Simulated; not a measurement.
**KI: response to strain**

Start from KI in the rock salt structure (space group Fm-3m, No. 225; a = 7.0056 Å). Axes: x, y, z lie along the cube axes.

Strains are applied to the cell and any free atomic positions relax; under biaxial strain the out-of-plane vector relaxes too.

Calculations: PBEsol/PAW, without spin-orbit coupling.

Notes on the quantities. pressure: mean of the normal stresses, compression positive.

```json
[
 {"case": "base", "pressure": "0.01 GPa", "band gap": "3.87 eV", "out-of-plane strain": "–"},
 {"case": "biaxial strain −2.50 %, plane normal [111], relaxed out of plane", "pressure": "0.28 GPa", "band gap": "3.85 eV", "out-of-plane strain": "+2.89 %"},
 {"case": "biaxial strain −1.67 %, plane normal [111], relaxed out of plane", "pressure": "0.18 GPa", "band gap": "3.86 eV", "out-of-plane strain": "+1.96 %"},
 {"case": "biaxial strain −1.25 %, plane normal [111], relaxed out of plane", "pressure": "0.13 GPa", "band gap": "3.87 eV", "out-of-plane strain": "+1.49 %"},
 {"case": "biaxial strain −0.83 %, plane normal [111], relaxed out of plane", "pressure": "0.09 GPa", "band gap": "3.87 eV", "out-of-plane strain": "+1.01 %"},
 {"case": "biaxial strain +0.42 %, plane normal [111], relaxed out of plane", "pressure": "-0.04 GPa", "band gap": "3.85 eV", "out-of-plane strain": "-0.45 %"},
 {"case": "biaxial strain +0.83 %, plane normal [111], relaxed out of plane", "pressure": "-0.08 GPa", "band gap": "3.83 eV", "out-of-plane strain": "-0.94 %"},
 {"case": "biaxial strain +1.25 %, plane normal [111], relaxed out of plane", "pressure": "-0.12 GPa", "band gap": "3.80 eV", "out-of-plane strain": "-1.44 %"},
 {"case": "biaxial strain +1.67 %, plane normal [111], relaxed out of plane", "pressure": "-0.16 GPa", "band gap": "3.78 eV", "out-of-plane strain": "-1.95 %"},
 {"case": "biaxial strain +2.08 %, plane normal [111], relaxed out of plane", "pressure": "-0.19 GPa", "band gap": "3.75 eV", "out-of-plane strain": "-2.46 %"}
]
```

Spin-orbit coupling, missing from the scalar runs, can matter with I. Stability against distortions was not tested.
